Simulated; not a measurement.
The parent structure is PtSe2 in the CdI2 type structure (space group P-3m1, No. 164; a = 3.772 Å, c = 4.821 Å; layered; relaxed with 0.1 eV smearing). Axes: x lies along a and z along c of the hexagonal cell.

All numbers come from PBE-D3(BJ) (PAW; 420 eV plane waves; spin-orbit coupling left out).

Strains are applied to the cell and any free atomic positions relax; under stress the whole cell relaxes.

One change was made to it. Results:

```json
[
 {"quantity": "energy relative to the base (free energy F)", "base": "0 meV/atom", "after": "+8.7 meV/atom"},
 {"quantity": "band gap", "base": "zero", "after": "zero"}
]
```

Task: Which of these changes matches the shifts?
(A) uniaxial strain ε_zz = −3.56 %
(B) isotropic strain +1.21 %
(C) uniaxial strain ε_zz = −0.77 %
(D) uniaxial stress, 2 GPa tension along z

Result: D, uniaxial stress, 2 GPa tension along z. For comparison, the energy relative to the base in the other runs: uniaxial strain ε_zz = −0.77 % gives +0.2 meV/atom; uniaxial strain ε_zz = −3.56 % gives +5.7 meV/atom; isotropic strain +1.21 % gives +6.3 meV/atom.

Stability under load was not tested beyond the relaxation. The final runs are not spin-polarised. Bulk PtSe2 is a semimetal in experiment too, so the base's zero gap is a property of the material.
